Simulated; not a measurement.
Take CsGeCl3 (space group R3m, No. 160; a = 7.4881 Å, c = 9.2250 Å (hexagonal axes); a cell from a computed database, its experimental status unchecked) as the base. Axes: x lies along a and z along c of the hexagonal cell.

All numbers come from PBEsol, no SOC.

Before the change:

The shortest interatomic distance is 241.7 pm.

One thing is altered: tensor shear ε_xy = −2.17 % (engineering shear γ = -0.0434), atoms relaxed at fixed cell.

Q: What happens to the shortest interatomic distance, stress, energy relative to the base and largest internal atomic displacement?

A: The shortest interatomic distance falls by 0.2 pm (241.7 pm → 241.5 pm); the stress (xx, yy, zz, yz, xz, xy; compression positive) comes out as (0.06, 0.06, 0.03, 0.01, 0.20, 0.43) GPa; the energy rises by 1.7 meV/atom; the largest internal atomic displacement amounts to 0.042 Å.

The cells carry an imposed strain or load. Whether these cells are dynamically stable was not tested.
